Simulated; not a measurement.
CsCl-type TlI (high-temperature phase), treated with PBE (PAW).

Numerical settings: plane-wave cutoff 500 eV, scalar-relativistic PAW data made under PBE.

Task: What does this level give for the surface energy of the (110) face?

Result: 
- surface energy of the (110) face: 0.08 J/m²

The slab of 8 atoms is relaxed and unreconstructed.

Spin–orbit coupling is not included; it can shift volumes and moduli of such heavy elements.

Static lattice: no zero-point or thermal effects.
